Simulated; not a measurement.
Step 1 of the relaxation of Zn interstitial in wurtzite ZnO, charge +2: positions (Å) and forces (eV/Å). Calculation: PBE, PAW (plane waves to 420 eV). Γ-point k-points, no spin polarisation. The relaxation began from host sites, with small random moves. Other starts of this defect can end lower.

```
193
Lattice="13.1180 0.0000 0.0000 0.0000 11.3605 0.0000 0.0000 0.0000 15.8814" Properties=species:S:1:pos:R:3:forces:R:3 pbc="T T T"
Zn     0.0027     1.9004     5.2906   -0.1290   -0.0844    0.1876
Zn     0.0060     3.7852     2.6323   -0.2992    0.2271    0.1656
Zn     1.6368     0.9934     2.6011   -1.9292    1.0460    2.1673
Zn     1.6390     4.7418     5.2823   -0.1095    0.0392    0.2235
O      0.0213     1.8926     1.9425    0.3540   -0.2064    0.5499
O     -0.0068     3.7848     4.6399    0.2574   -0.1536   -0.2064
O      1.6675     0.9003     4.6718   -0.1251    0.5633   -1.1282
O      1.6414     4.7386     2.0060    0.2355   -0.3533   -0.0982
Zn     0.0008     1.8853    10.5834   -0.0916    0.1559   -0.2310
Zn    -0.0001     3.7839     7.9240   -0.0614    0.0387    0.1998
Zn     1.6337     0.9404     7.9347    0.0670    0.0420   -0.0048
Zn     1.6484     4.7323    10.5817   -0.1485    0.0185   -0.1193
O     -0.0004     1.8885     7.2998    0.0822    0.0212   -0.2403
O      0.0067     3.7906     9.9438   -0.0320   -0.1064   -0.0003
O      1.6344     0.9522     9.9348    0.1678   -0.1004    0.1797
O      1.6320     4.7294     7.2909    0.1133    0.0187   -0.1624
Zn    -0.0082     1.8943    15.8697   -0.6481    0.3518   -0.4155
Zn    -0.0018     3.7944    13.2218   -0.0765    0.0411   -0.1074
Zn     1.6334     0.9516    13.2221   -0.0550   -0.0408   -0.4824
Zn     1.6330     4.7365    15.8784   -0.2034    0.1127   -0.1063
O      0.0082     1.8901    12.5871    0.1336   -0.0258    0.3220
O     -0.0026     3.7921    15.2398    0.1753   -0.2008    0.0310
O      1.6183     0.9195    15.2822    0.8883    0.0468    0.2573
O      1.6308     4.7338    12.5855    0.1945   -0.0119    0.2308
Zn    -0.0089     7.5737     5.2844    0.0032   -0.0672    0.1333
Zn     0.0005     9.4638     2.6304   -1.2271   -0.6043    0.5878
Zn     1.6388     6.6185     2.6416   -0.2644    0.0460    0.2953
Zn     1.6484    10.4152     5.2837   -0.1067   -0.4164    0.4478
O     -0.0071     7.5788     2.0010    0.3638    0.1996   -0.0665
O     -0.0043     9.4744     4.6430    0.2025    0.0182   -0.3785
O      1.6476     6.6305     4.6477   -0.0808   -0.0465   -0.1902
O      1.6436    10.3916     2.0542    0.3701    0.7129   -0.5550
Zn    -0.0063     7.5671    10.5792    0.0633    0.0126   -0.1205
Zn    -0.0023     9.4648     7.9242   -0.0600    0.0461    0.1374
Zn     1.6326     6.6219     7.9344    0.0207    0.0351    0.0427
Zn     1.6438    10.4082    10.5736   -0.0987    0.0560   -0.2291
O     -0.0060     7.5805     7.2926    0.1038   -0.0400   -0.1302
O      0.0065     9.4677     9.9454    0.0052   -0.0184   -0.0161
O      1.6437     6.6192     9.9420    0.0303    0.1057    0.0351
O      1.6458    10.4093     7.2972   -0.0662    0.0508   -0.1793
Zn    -0.0046     7.5769    15.8662   -0.0947   -0.1847   -0.0204
Zn     0.0051     9.4681    13.2190   -0.2906   -0.1267   -0.2182
Zn     1.6438     6.6347    13.2239   -0.1761   -0.1370   -0.1868
Zn     1.6995    10.4119    15.8777   -3.3111   -1.2630   -2.1253
O     -0.0012     7.5667    12.5808    0.0740    0.1220    0.2162
O     -0.0049     9.4597    15.2309    0.8051    0.4514    0.4031
O      1.6461     6.6206    15.2317    0.1741    0.2504    0.1973
O      1.6442    10.4062    12.5854    0.1687    0.2016    0.4217
Zn     3.2837     1.9013     5.2845    0.0572   -0.0651    0.4367
Zn     3.2783     3.7943     2.6338    0.0560    1.1221    0.5833
Zn     4.9365     0.9194     2.5882    2.4351    1.6376    2.4478
Zn     4.9118     4.7296     5.2824    0.1674    0.1692    0.2651
O      3.3340     1.9076     1.9779   -0.3917   -0.7139   -0.1181
O      3.2840     3.7811     4.6510   -0.1062   -0.1615   -0.5481
O      4.8932     0.8945     4.6310    0.0707    0.4451   -0.7930
O      4.9185     4.7301     1.9904   -0.1869   -0.2763    0.0523
Zn     3.2855     1.8902    10.5735   -0.0801    0.0851   -0.2221
Zn     3.2849     3.7933     7.9359   -0.0430    0.0240   -0.0147
Zn     4.9258     0.9411     7.9301   -0.0278    0.0869   -0.0076
Zn     4.9119     4.7292    10.5823    0.1362    0.0329   -0.1696
O      3.2765     1.9021     7.2924    0.0490   -0.0925   -0.1316
O      3.2759     3.7941     9.9357    0.0715   -0.1911    0.1118
O      4.9253     0.9532     9.9396   -0.1364   -0.0902    0.0773
O      4.9250     4.7394     7.2962   -0.1105   -0.0098   -0.1972
Zn     3.3010     1.9482    15.8620    0.0190    1.3324   -1.8893
Zn     3.2815     3.7863    13.2176   -0.0826    0.2426   -0.2929
Zn     4.9214     0.9547    13.2226    0.1679    0.0776   -0.6223
Zn     4.9243     4.7289    15.8791    0.2113    0.1767   -0.1859
O      3.2773     1.8967    12.5943   -0.0182   -0.2087    0.3242
O      3.2706     3.7871    15.2344    0.0884   -0.2698    0.2056
O      4.9755     0.9260    15.2358   -1.1086   -0.2053    0.5112
O      4.9175     4.7259    12.5820   -0.0448    0.0595    0.2511
Zn     3.2863     7.5789     5.2883   -0.0262   -0.4538    0.3424
Zn     3.2619     9.4756     2.5820    0.4994   -3.3855    2.8118
Zn     4.9261     6.6278     2.6445    0.3387   -0.1904    0.2373
Zn     4.9281    10.4124     5.2862   -0.1405   -0.3344    0.3713
O      3.2979     7.5182     2.0117   -0.2080    1.1438   -0.3046
O      3.2633     9.4111     4.6604    0.2148    0.7545   -1.0918
O      4.9193     6.6308     4.6374   -0.0115   -0.1360   -0.0800
O      4.9758    10.4294     1.9859   -1.0364   -0.2078   -0.3326
Zn     3.2861     7.5731    10.5855   -0.0421   -0.0931   -0.2850
Zn     3.2708     9.4676     7.9348    0.0994   -0.0841    0.0012
Zn     4.9216     6.6351     7.9294   -0.0046   -0.0443    0.1032
Zn     4.9155    10.4216    10.5816    0.0569   -0.0859   -0.2706
O      3.2820     7.5688     7.2995   -0.0701    0.0541   -0.1118
O      3.2718     9.4624     9.9403    0.1493    0.0792    0.1228
O      4.9266     6.6238     9.9436   -0.1232    0.0039    0.0377
O      4.9161    10.4167     7.2844   -0.0719   -0.0362   -0.0504
Zn     3.2807     7.5773    15.8814   -0.0278   -0.7615   -0.0701
Zn     3.2773     9.4756    13.2242    0.0451   -0.1913   -0.7795
Zn     4.9277     6.6283    13.2291    0.0374   -0.0849   -0.2456
Zn     4.9134    10.3710    15.8315    2.4532   -0.6240   -1.7707
O      3.2725     7.5704    12.5816    0.1451    0.3296    0.4373
O      3.2825     9.5143    15.2698    0.0200   -0.3531    0.1401
O      4.9152     6.6344    15.2305   -0.1663    0.0717    0.1877
O      4.9230    10.4207    12.5908   -0.2340    0.0130    0.3929
Zn     6.5565     1.8920     5.2771    0.0243   -0.0229    0.2725
Zn     6.5538     3.7797     2.6405    0.2442    0.0607    0.1105
Zn     8.1997     0.9495     2.6303    0.3041   -0.1172    0.2630
Zn     8.1906     4.7338     5.2895    0.1530    0.0636    0.0999
O      6.5671     1.8525     1.9557   -0.5258    0.1465    0.3962
O      6.5560     3.7880     4.6539   -0.1616   -0.1700   -0.3182
O      8.1908     0.9485     4.6493   -0.0702   -0.0713   -0.2575
O      8.1960     4.7264     1.9940   -0.1449   -0.0873   -0.0091
Zn     6.5572     1.8963    10.5711    0.1566    0.0364   -0.1116
Zn     6.5527     3.7932     7.9315    0.1505   -0.0412    0.0008
Zn     8.2038     0.9408     7.9370    0.0241    0.0446    0.0304
Zn     8.2031     4.7266    10.5832   -0.0094    0.0601   -0.1142
O      6.5659     1.8887     7.2953   -0.1193    0.0403   -0.2079
O      6.5595     3.7831     9.9310   -0.0560    0.0294    0.1182
O      8.1975     0.9379     9.9415   -0.0354    0.0930    0.0391
O      8.2048     4.7370     7.2866   -0.0523   -0.0883    0.0017
Zn     6.5610     1.8846    15.8726    0.7393    0.4407   -0.2159
Zn     6.5587     3.7816    13.2336    0.1211    0.1214   -0.2248
Zn     8.2020     0.9465    13.2347    0.0597    0.0075   -0.1845
Zn     8.2043     4.7334    15.8662    0.0637    0.0813    0.0208
O      6.5630     1.8985    12.5799   -0.2039   -0.1575    0.2764
O      6.5664     3.7816    15.2325   -0.2691   -0.1174    0.1546
O      8.2025     0.9466    15.2412   -0.1553   -0.0482    0.0126
O      8.2036     4.7266    12.5887   -0.0928    0.0202    0.1133
Zn     6.5552     7.5678     5.2799    0.1428   -0.0903    0.2371
Zn     6.5516     9.4679     2.6336    1.2968   -0.7706    0.6200
Zn     8.1993     6.6204     2.6327    0.1638   -0.0456    0.1371
Zn     8.2019    10.4055     5.2841    0.0986    0.0835    0.1951
O      6.5610     7.5675     1.9925   -0.2574    0.3613   -0.0002
O      6.5538     9.4675     4.6529   -0.1043    0.0108   -0.5098
O      8.2066     6.6262     4.6412   -0.2026    0.0061   -0.1220
O      8.2021    10.4057     1.9995   -0.3749    0.0396   -0.0298
Zn     6.5533     7.5765    10.5731    0.1103    0.0116   -0.0350
Zn     6.5530     9.4720     7.9371    0.0840   -0.0415   -0.0097
Zn     8.1911     6.6253     7.9281    0.1364    0.0104    0.0600
Zn     8.2052    10.4160    10.5853    0.0178   -0.0636   -0.1499
O      6.5578     7.5719     7.3011   -0.0280    0.1214   -0.2363
O      6.5583     9.4755     9.9368   -0.1085    0.0109    0.1391
O      8.1906     6.6277     9.9355    0.0592   -0.0284    0.0834
O      8.1941    10.4213     7.2947   -0.0188   -0.1103   -0.1594
Zn     6.5621     7.5807    15.8687    0.1598   -0.2917   -0.0348
Zn     6.5594     9.4748    13.2310    0.2623   -0.1241   -0.3538
Zn     8.2037     6.6210    13.2219    0.0352    0.0142   -0.1075
Zn     8.2007    10.4225    15.8733    0.2750   -0.0593   -0.0355
O      6.5581     7.5797    12.5930   -0.0393    0.0663    0.0987
O      6.5527     9.4675    15.2395   -0.3338    0.2211    0.1965
O      8.1938     6.6340    15.2355   -0.0639   -0.0514    0.0140
O      8.2042    10.4202    12.5828   -0.1498   -0.0629    0.2502
Zn     9.8299     1.8942     5.2883    0.0057    0.0982    0.1148
Zn     9.8366     3.7839     2.6470    0.0325    0.0432    0.0123
Zn    11.4833     0.9541     2.6377   -0.2466   -0.0404    0.1879
Zn    11.4848     4.7289     5.2815   -0.1980    0.0454    0.1754
O      9.8393     1.8851     1.9956    0.0752    0.0298   -0.0327
O      9.8340     3.7928     4.6407    0.0243   -0.0858   -0.0067
O     11.4700     0.9501     4.6459    0.2373   -0.0057   -0.1959
O     11.4844     4.7402     1.9994    0.0763   -0.1697   -0.0364
Zn     9.8374     1.8847    10.5815    0.0137    0.0387   -0.0970
Zn     9.8456     3.7814     7.9325   -0.0530    0.0563    0.0683
Zn    11.4797     0.9532     7.9265   -0.0510   -0.1125    0.1589
Zn    11.4767     4.7404    10.5850    0.0303   -0.1189   -0.1841
O      9.8452     1.8891     7.2964   -0.0624    0.0395   -0.1159
O      9.8413     3.7804     9.9451   -0.0013    0.0010   -0.0298
O     11.4824     0.9423     9.9461    0.0074    0.0082   -0.0157
O     11.4797     4.7422     7.2948    0.0365   -0.1395   -0.1421
Zn     9.8361     1.8982    15.8661    0.0722    0.0309    0.0239
Zn     9.8462     3.7835    13.2295   -0.0419    0.0227   -0.1685
Zn    11.4780     0.9546    13.2219   -0.1465   -0.0603   -0.1464
Zn    11.4720     4.7392    15.8701   -0.1048    0.0213    0.0288
O      9.8296     1.8947    12.5873    0.0932   -0.0420    0.1238
O      9.8342     3.7811    15.2274    0.0818    0.0468    0.1252
O     11.4808     0.9395    15.2281    0.1375    0.0879    0.1134
O     11.4793     4.7321    12.5774    0.0313   -0.0444    0.2335
Zn     9.8359     7.5671     5.2800    0.0184   -0.0185    0.1604
Zn     9.8425     9.4729     2.6443   -0.0128   -0.2468    0.0778
Zn    11.4762     6.6245     2.6472   -0.2008   -0.0029    0.0534
Zn    11.4732    10.4067     5.2882   -0.0821    0.1012    0.1711
O      9.8323     7.5720     1.9923    0.0835    0.0766    0.0241
O      9.8413     9.4585     4.6440   -0.0372    0.0992   -0.1145
O     11.4743     6.6187     4.6463    0.1245    0.0615   -0.0983
O     11.4773    10.4201     1.9921    0.4152    0.0197    0.0453
Zn     9.8441     7.5666    10.5796   -0.0774    0.0522   -0.1379
Zn     9.8370     9.4613     7.9258   -0.0506   -0.0053    0.0643
Zn    11.4829     6.6223     7.9264   -0.1176    0.0711    0.0933
Zn    11.4760    10.4055    10.5822   -0.0250    0.0222   -0.1146
O      9.8404     7.5765     7.2840   -0.0220   -0.0644   -0.0100
O      9.8376     9.4690     9.9306    0.0087   -0.0708    0.0930
O     11.4832     6.6200     9.9425   -0.0357    0.0734   -0.0721
O     11.4702    10.4145     7.2965    0.1221    0.0278   -0.1401
Zn     9.8384     7.5685    15.8658    0.0164   -0.0082    0.0538
Zn     9.8369     9.4644    13.2348    0.0430   -0.0325   -0.2066
Zn    11.4771     6.6181    13.2272   -0.0228    0.0479   -0.1151
Zn    11.4698    10.4170    15.8734   -0.1213   -0.0325   -0.1296
O      9.8453     7.5730    12.5804   -0.0502    0.0028    0.1571
O      9.8424     9.4595    15.2298   -0.1087    0.1248    0.1600
O     11.4866     6.6299    15.2342    0.0039   -0.0327    0.0381
O     11.4740    10.4217    12.5880    0.1355   -0.0666    0.1537
Zn     3.2919    -0.0406     1.2577    0.1795    1.0743   -0.4958
```

The cell's energy here lies 3.44 eV above the relaxed end, reached after 7 steps.
